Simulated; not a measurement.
# Effect of Li interstitial (started 1.83 Å from the nearest host atom) on Li

Consider a 12-atom supercell of Li in the bcc (W type) structure (space group Im-3m, No. 229; a = 3.476 Å) at its relaxed geometry.

Modification: a neutral Li interstitial (started 1.83 Å from the nearest host atom), atoms relaxed at fixed cell.

Calculations: plane-wave PAW DFT at the r2SCAN level (unnamed code 500 eV), no spin-orbit coupling, earlier PAW set. Settings: 6×6×5 k-points, 0.05 eV Fermi–Dirac smearing.

- Pressure: 1.3 GPa (base 0.0 GPa)
- Final site of the added atom: 10 Li at 2.49–3.44 Å

In so small a cell the defect repeats every few ångströms: this is a dense periodic array of self-interstitials, not a dilute defect. The starting defect cell had no symmetry (P1), so none constrained the relaxation. The defect cell is not spin-polarised.
